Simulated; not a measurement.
Start from YN in the rock salt structure (space group Fm-3m, No. 225; a = 4.896 Å). Axes: x, y, z lie along the cube axes.

All numbers come from r2SCAN, PAW, 500 eV (no SOC).

Strains are applied to the cell and any free atomic positions relax.

One change was made to it. Results:

The pressure (mean of the normal stresses, compression positive) goes from zero to -3.09 GPa; the band gap shrinks by 0.01 eV to 0.57 eV.

Task: Which of these changes matches the shifts?
(A) uniaxial strain ε_zz = +1.00 %
(B) uniaxial strain ε_zz = +0.50 %
(C) uniaxial strain ε_zz = +2.00 %
(D) uniaxial strain ε_zz = +1.50 %

Result: C, uniaxial strain ε_zz = +2.00 %. For comparison, the pressure in the other runs: uniaxial strain ε_zz = +1.50 % gives -2.37 GPa; uniaxial strain ε_zz = +0.50 % gives -0.83 GPa; uniaxial strain ε_zz = +1.00 % gives -1.62 GPa.

Whether these cells are dynamically stable was not tested.
